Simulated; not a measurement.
By hand: energy of one form of Ni(CN)2 over another

Subject: the energy of one form of Ni(CN)2 over another. The value is E(A) − E(B), in meV per atom.

A: Ni(CN)2 (Cm), 5 atoms in the cell; this is a structure built by hand that this text hasn't matched to a measured one; spin state with PBE: no moments.
```yaml
crystal:
  lattice:
    - [2.41432, -3.32556, 0.02168]
    - [2.41432, 3.32556, 0.02168]
    - [0.04336, 0.00000, 4.82650]
  atoms:
    - { symbol: Ni, position: [0.99901, 0.99901, 0.99887] }
    - { symbol: C, position: [0.37249, 0.37249, 0.00656] }
    - { symbol: N, position: [0.61385, 0.61385, 0.00760] }
    - { symbol: C, position: [0.00688, 0.00688, 0.37288] }
    - { symbol: N, position: [0.00776, 0.00776, 0.61409] }
```

B: Ni(CN)2 (Amm2), 5 atoms in the cell; this is a structure built by hand that this text hasn't matched to a measured one; spin state with PBE: no moments.
```
CELL_PARAMETERS angstrom
      3.41739     0.00000     0.00000
      0.00000     3.37503     3.43635
      0.00000    -3.37503     3.43635
ATOMIC_POSITIONS crystal
  Ni 0.00000 0.99856 0.99856
  C  0.00000 0.37286 0.00657
  N  0.00000 0.61441 0.00761
  C  0.00000 0.00657 0.37286
  N  0.00000 0.00761 0.61441
```

Setting: static, neutral cells (PAW) whose structures rest at the PBE+D3(BJ) level. The program runs with its default PAW set. Other levels take these structures. The lattices are those relaxed with PBE+D3(BJ), so at other levels the solids can be strained, which adds to the spread. The d electrons get no Hubbard U.

Total energies of the cells in eV, at zero smearing width. They compare only within one column; the weights balance every element.

| cell | atoms | weight | r2SCAN+D4 | PBEsol |
|---|---|---|---|---|
| A: Ni(CN)2 (Cm) | 5 | +1 | -7117.12269 | -7053.49882 |
| B: Ni(CN)2 (Amm2) | 5 | −1 | -7117.11277 | -7053.52725 |

r2SCAN+D4: (-7117.12269) − (-7117.11277) = -0.010 eV; dividing by 5 atoms gives -2 meV/atom.

PBEsol: (-7053.49882) − (-7053.52725) = 0.028 eV; dividing by 5 atoms gives 6 meV/atom.
